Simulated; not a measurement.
Consider this model of liquid or glassy (it is in mid-quench) Si32O32. The frame is taken from the quench, at a set temperature of 2320 K (mean kinetic temperature of the ramp that ends there 2707 K), run with the CHGNet potential and a short-range wall. O atoms were pushed apart under 1.9 Å during the dynamics, to hinder bonds among them. The volume is set by the preparation, not predicted. It is a model cell: composition and starting density were chosen by hand, and all elements were melted together. Formal charges leave 64 electrons over. Levels lie close to the Fermi energy in this frame, and no moments were tried. The stretch lasted under a few ps.

```
CELL_PARAMETERS angstrom
     10.26614     0.00000     0.00000
      0.00000    10.26614     0.00000
      0.00000     0.00000    10.26614
ATOMIC_POSITIONS crystal
  Si 0.55303 0.38491 0.86039
  Si 0.55448 0.55174 0.34422
  Si 0.60950 0.16832 0.14561
  Si 0.36775 0.59597 0.84792
  Si 0.21107 0.76332 0.38038
  Si 0.38818 0.57864 0.48275
  Si 0.45138 0.94891 0.50192
  Si 0.16279 0.31193 0.68764
  Si 0.24423 0.72311 0.05236
  Si 0.55801 0.47919 0.05854
  Si 0.76728 0.52995 0.70531
  Si 0.82971 0.13797 0.81651
  Si 0.59242 0.11336 0.70064
  Si 0.60423 0.68592 0.60083
  Si 0.83580 0.93524 0.91170
  Si 0.18929 0.45415 0.42297
  Si 0.87662 0.22660 0.63533
  Si 0.83030 0.47356 0.01895
  Si 0.17509 0.57519 0.70871
  Si 0.50585 0.80456 0.37574
  Si 0.70915 0.92510 0.71538
  Si 0.18611 0.12020 0.87447
  Si 0.48946 0.00376 0.95796
  Si 0.72085 0.27702 0.40332
  Si 0.27538 0.31501 0.18646
  Si 0.18979 0.91704 0.69783
  Si 0.56195 0.72708 0.88010
  Si 0.15522 0.09413 0.16873
  Si 0.86518 0.87770 0.47619
  Si 0.90149 0.25091 0.18249
  Si 0.96259 0.73654 0.12267
  Si 0.91665 0.60835 0.34541
  O  0.11941 0.44439 0.79562
  O  0.20524 0.37304 0.55726
  O  0.56685 0.00670 0.10930
  O  0.86814 0.28562 0.34204
  O  0.33211 0.92499 0.62686
  O  0.93571 0.37508 0.08809
  O  0.23728 0.16630 0.04984
  O  0.39887 0.44635 0.80557
  O  0.74943 0.26176 0.55914
  O  0.59343 0.21510 0.29791
  O  0.48778 0.45299 0.20888
  O  0.70642 0.43862 0.07617
  O  0.64879 0.43743 0.44052
  O  0.62937 0.69162 0.29241
  O  0.60909 0.64787 0.02168
  O  0.19498 0.35133 0.30785
  O  0.78683 0.14444 0.13440
  O  0.86012 0.81482 0.02131
  O  0.23128 0.65704 0.25820
  O  0.92743 0.58453 0.10475
  O  0.06201 0.19841 0.61553
  O  0.62308 0.45610 0.72045
  O  0.73860 0.81353 0.59661
  O  0.19275 0.68073 0.86299
  O  0.35526 0.59931 0.01170
  O  0.01629 0.13767 0.86236
  O  0.84584 0.73498 0.40263
  O  0.82938 0.47943 0.87030
  O  0.34064 0.86973 0.33040
  O  0.52839 0.87366 0.88171
  O  0.52318 0.06219 0.56790
  O  0.00624 0.13494 0.18327
```

All values below come from PBE, scalar-relativistic without spin-orbit coupling (plane waves to 420 eV, PAW). Sampling: the zone centre alone; Fermi-Dirac width 0.1 eV; no spin polarisation. One k-point is coarse where levels lie close to the Fermi energy, as here: forces can move by some tenths of an eV/Å on a denser mesh.

**Question.** What static pressure (without the ions' kinetic part) does the frame have on this sampling and cutoff?

**Answer.** 2.00 GPa

**Question.** List the forces that the calculation returns.

**Answer.** 
```tsv
atom	Fx	Fy	Fz
Si1	-1.91	-0.65	-3.21
Si2	0.90	-2.64	-0.45
Si3	1.75	-1.15	-1.98
Si4	-0.18	1.29	0.49
Si5	0.98	-1.22	-1.03
Si6	-0.70	1.98	0.61
Si7	-3.77	-0.89	2.18
Si8	-1.81	-3.18	4.71
Si9	-0.32	-1.10	0.64
Si10	-2.11	2.97	1.25
Si11	0.36	-1.20	1.41
Si12	1.57	-0.72	2.69
Si13	0.09	1.35	2.88
Si14	-0.49	0.44	0.92
Si15	-0.08	-1.33	0.17
Si16	-0.12	3.97	1.70
Si17	5.95	0.05	0.54
Si18	9.55	2.73	0.11
Si19	-1.32	1.30	1.31
Si20	0.42	-4.25	-2.96
Si21	1.01	-1.09	1.77
Si22	-1.74	1.01	-1.15
Si23	-0.17	2.79	1.67
Si24	-3.61	3.60	-1.81
Si25	3.34	-0.02	-3.28
Si26	-0.10	0.17	-0.01
Si27	1.26	-5.46	-0.55
Si28	1.32	-2.23	1.44
Si29	-0.44	-0.20	0.61
Si30	-2.16	-1.21	-0.66
Si31	0.57	0.99	-0.20
Si32	1.07	-0.84	-0.16
O33	0.49	-1.06	-2.82
O34	1.63	0.60	-1.63
O35	-0.46	0.49	-0.89
O36	-0.16	0.02	-1.35
O37	0.61	0.25	-1.38
O38	0.46	-3.94	0.81
O39	-1.43	-0.40	-2.74
O40	0.43	-1.58	0.39
O41	-1.91	-0.83	-1.93
O42	2.34	0.21	2.97
O43	2.05	2.23	-0.19
O44	-5.12	-2.69	5.13
O45	0.37	-0.55	-3.08
O46	-2.32	0.38	0.77
O47	-0.89	0.17	-1.63
O48	-2.06	-0.85	1.21
O49	-2.55	1.74	0.20
O50	0.16	0.89	-0.61
O51	-0.12	0.60	-1.27
O52	-1.68	0.84	-1.51
O53	-3.02	1.08	0.09
O54	0.41	-0.80	1.78
O55	1.09	1.25	-1.26
O56	1.23	-0.47	-0.80
O57	-1.03	0.42	1.24
O58	0.57	-0.07	0.99
O59	0.27	0.62	0.63
O60	-0.29	1.17	-4.14
O61	1.38	0.30	1.27
O62	-1.33	1.34	1.17
O63	0.69	2.96	-1.22
O64	1.12	0.43	0.17
```
(forces in eV/Å)
